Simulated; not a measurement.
```yaml
crystal:
  lattice:
    - [8.13883, 0.00147, -0.02430]
    - [0.00181, 7.91822, -0.00471]
    - [-0.02442, -0.00455, 7.99601]
  atoms:
    - { symbol: K, position: [0.99537, 0.99659, 0.00002] }
    - { symbol: K, position: [0.99893, 0.99625, 0.50154] }
    - { symbol: Na, position: [0.96217, 0.49785, 0.00680] }
    - { symbol: Na, position: [0.97836, 0.49837, 0.51782] }
    - { symbol: K, position: [0.49681, 0.99736, 0.00345] }
    - { symbol: Na, position: [0.46566, 0.99746, 0.50599] }
    - { symbol: Na, position: [0.48653, 0.49534, 0.01468] }
    - { symbol: Na, position: [0.47791, 0.49396, 0.50669] }
    - { symbol: Nb, position: [0.23703, 0.25171, 0.25788] }
    - { symbol: Nb, position: [0.23943, 0.25219, 0.76045] }
    - { symbol: Ta, position: [0.24071, 0.74363, 0.25089] }
    - { symbol: Ta, position: [0.24191, 0.74395, 0.75235] }
    - { symbol: Nb, position: [0.73742, 0.24618, 0.26093] }
    - { symbol: Nb, position: [0.73472, 0.24537, 0.75398] }
    - { symbol: Nb, position: [0.73842, 0.74484, 0.26027] }
    - { symbol: Nb, position: [0.73662, 0.74533, 0.75511] }
    - { symbol: O, position: [0.27680, 0.25519, 0.99545] }
    - { symbol: O, position: [0.24311, 0.24935, 0.49495] }
    - { symbol: O, position: [0.27160, 0.74046, 0.99622] }
    - { symbol: O, position: [0.25009, 0.74715, 0.49600] }
    - { symbol: O, position: [0.74096, 0.24978, 0.99190] }
    - { symbol: O, position: [0.77868, 0.26051, 0.49377] }
    - { symbol: O, position: [0.74642, 0.74760, 0.99243] }
    - { symbol: O, position: [0.77236, 0.73746, 0.49380] }
    - { symbol: O, position: [0.24791, 0.99791, 0.24456] }
    - { symbol: O, position: [0.24953, 0.99806, 0.74623] }
    - { symbol: O, position: [0.28377, 0.49733, 0.24855] }
    - { symbol: O, position: [0.28111, 0.49733, 0.73886] }
    - { symbol: O, position: [0.76946, 0.99862, 0.24570] }
    - { symbol: O, position: [0.76848, 0.99849, 0.73881] }
    - { symbol: O, position: [0.74183, 0.49827, 0.23276] }
    - { symbol: O, position: [0.74557, 0.49824, 0.74366] }
    - { symbol: O, position: [0.01032, 0.26839, 0.22915] }
    - { symbol: O, position: [0.01110, 0.26731, 0.76171] }
    - { symbol: O, position: [0.01015, 0.72766, 0.23491] }
    - { symbol: O, position: [0.01069, 0.72878, 0.75561] }
    - { symbol: O, position: [0.51011, 0.23467, 0.26856] }
    - { symbol: O, position: [0.50883, 0.23469, 0.72207] }
    - { symbol: O, position: [0.50901, 0.76109, 0.26225] }
    - { symbol: O, position: [0.50823, 0.76079, 0.72937] }
```

The numbers are results of PBE (plane waves to 420 eV, PAW), not measurements. Scalar-relativistic, without spin–orbit coupling; the runs are not spin-polarised; PBE gaps are too small against experiment. Its k-point mesh 3×3×3, Fermi–Dirac width 0.01 eV.

Problem. Give the composition and order of this alloy cell, and its volume, bond lengths and gap.

Solution. A 40-atom cell of (K,Na)(Nb,Ta)O3 started in the perovskite structure, site fractions K 0.375, Na 0.625, Nb 0.750, Ta 0.250, short-range order +0.11 among the nearest mixed sites of the first mixed sublattice (0 is random, a negative value favours unlike neighbours), space group P1 at the end.
```
Item                                                                                                                                                                                                                                  Value
---------------------------------------------------------  --------------------------------------------------------------------------------------------------------------------------------------------------------------------------------
volume per atom                                                                                                                                                                                                                    12.88 Å³
K–O bonds (within 1.22 times the sum of covalent radii)                                                                                                                                        2.862 Å on average, from 2.676 to 3.073 (36)
Nb–O bonds (within 1.22 times the sum of covalent radii)                                                                                                                                       2.019 Å on average, from 1.854 to 2.257 (36)
Na–O bonds (within 1.22 times the sum of covalent radii)                                                                                                                                       2.650 Å on average, from 2.459 to 2.812 (33)
Na–Nb bonds (within 1.22 times the sum of covalent radii)                                                                                                                                      3.465 Å on average, from 3.350 to 3.582 (30)
check of the structure type                                not passed: over a tenth of the atoms count other neighbours than the ideal type within 1.2 times their shortest bond (scaled by covalent radii), so no mixing enthalpy is given
PBE gap over the mesh and listed points off it                                                                                                                                                                                      2.14 eV
```
